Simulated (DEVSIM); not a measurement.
**abrupt In0.49Ga0.51P n-p junction**

Device: abrupt In0.49Ga0.51P n-p junction, at 450 K.

```
layer (left to right)       material  thickness (μm)  Nd (cm⁻³)  Na (cm⁻³)  τn (s)  τp (s)
---------------------  -------------  --------------  ---------  ---------  ------  ------
1                      In0.49Ga0.51P           0.790     5.7e16          -  1.7e-9  1.7e-9
2                      In0.49Ga0.51P           0.310          -     7.3e14  1.7e-9  1.7e-9
```

Left contact: ohmic. Right contact: ohmic. Voltage is applied to the left contact. Recombination: SRH at mid-gap. Mobility is constant in doping.

The device is made up for the run: typed textbook-type constants, with dimensions and the other settings drawn at random. Values at 300 K; Nc and Nv go as T^1.5, mobilities as T to minus their exponent, the gap by Varshni's rule with the affinity fixed.

```csv
parameter,In0.49Ga0.51P
gap (eV),1.89
affinity (eV),4
permittivity,11.8
Nc (cm⁻³),9e17
Nv (cm⁻³),1.3e19
μn (cm²/Vs),1500
μp (cm²/Vs),80
T exponent of μn,1.66
T exponent of μp,2
Varshni α (eV/K),0.0005
Varshni β (K),250
```

DEVSIM, 1D drift-diffusion, Boltzmann statistics, complete ionisation; no tunnelling, impact ionisation, image-force lowering or self-heating.

```yaml
potential_step_across_the_device_at_zero_bias: 1.293 V
largest_field_in_the_device_at_zero_bias: 40000 V/cm
Dark forward voltage at 1 A/cm²: 0.858 V
Dark forward voltage at 100 A/cm²: 1.079 V
```

Small-signal capacitance in reverse bias (quasi-static):

```tsv
V (V)	C (nF/cm²)
0.2	28.9
0.5	28.2
1	27.1
1.5	26.1
2	25.2
3	23.7
4	22.4
5	21.3
6.5	19.9
8	18.8
10	17.5
```

Dark forward current:

(V (V), J (A/cm²)): (-0.05, -6.4e-8); (-0.10, -1.8e-7); (-0.15, -4.3e-7); (-0.20, -9.5e-7); (-0.25, -2.1e-6); (-0.30, -4.9e-6); (-0.35, -1.2e-5); (-0.40, -3.1e-5); (-0.45, -8.6e-5); (-0.50, -0.00025); (-0.55, -0.00078); (-0.60, -0.0025); (-0.65, -0.0080); (-0.70, -0.026); (-0.75, -0.083); (-0.80, -0.27); (-0.85, -0.84); (-0.90, -2.6); (-0.95, -7.8); (-1.00, -22); (-1.05, -60); (-1.10, -150); (-1.15, -320); (-1.20, -620); (-1.25, -1100); (-1.30, -1800); (-1.35, -2800)
